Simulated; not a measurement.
Starting structure for Cl on the 1x1 (100) surface of monoclinic ZrO2 (cut with top plane 2 O), one in a 1x1 cell, started at the site 'bridge O-O (span 5.2 Å)'.

Host crystal: monoclinic ZrO2, with a band gap (PBE, scalar-relativistic without spin-orbit coupling).

```
CELL_PARAMETERS angstrom
      5.24177     0.00000     0.00000
      0.00000     5.37884     0.00000
      0.00000     0.00000    29.00000
ATOMIC_POSITIONS crystal
  O  0.19624 0.87249 0.33776
  O  0.30376 0.37249 0.33776
  Zr 0.07348 0.16444 0.37438
  Zr 0.42652 0.66444 0.37438
  O  0.74107 0.90195 0.40069
  O  0.75893 0.40195 0.40069
  O  0.24260 0.43749 0.42438
  O  0.25740 0.93749 0.42438
  Zr 0.55443 0.17422 0.45111
  Zr 0.94557 0.67422 0.45111
  O  0.66766 0.50149 0.48762
  O  0.83234 0.00149 0.48762
  O  0.16766 0.67438 0.51238
  O  0.33234 0.17438 0.51238
  Zr 0.05443 0.00165 0.54889
  Zr 0.44557 0.50165 0.54889
  O  0.74260 0.73839 0.57562
  O  0.75740 0.23839 0.57562
  O  0.24107 0.27393 0.59931
  O  0.25893 0.77393 0.59931
  Zr 0.57348 0.01144 0.62562
  Zr 0.92652 0.51144 0.62562
  O  0.69624 0.30339 0.66224
  O  0.80376 0.80339 0.66224
  Cl 0.19624 0.30339 0.70155
```

All values below come from PBE (plane waves to 420 eV, PAW).

Model: 25-atom slab, 9.4 Å thick at the start under the adsorbate (thin: gaps and levels are the slab's own), 4x4x1 mesh, Fermi-Dirac 0.01 eV, dipole correction, 12 atoms held, the rest relaxed; no symmetry held; spin-polarised, no spin-orbit, no U, no dispersion correction. Held atoms (counted from 1): 1, 2, 3, 4, 5, 6, 7, 8, 9, 10, 11, 12.

Question: Which atoms move most when this structure relaxes, how far, and what energy is gained?

Answer: the energy falls by 0.41 eV. The run ends with a moment of 1.0 μB a cell. At the end it is bonded to Zr. In PBE it is, or lies within 0.03 eV of, the lowest of the starts that converged. Moves over a fifth of the largest (Å, atoms counted from 1):

```tsv
atom	Δx	Δy	Δz
Cl25	0.40	0.91	-0.13
O23	-0.18	0.08	0.03
```

Path of the relaxation:

```csv
step,E − E_final (eV),largest force component (eV/Å)
1,0.412,1.627
3,0.092,0.367
4,0.054,0.209
6,0.022,0.138
9,0.002,0.072
11,0.000,0.040
12,0.000,0.038
14,0.000,0.010
```
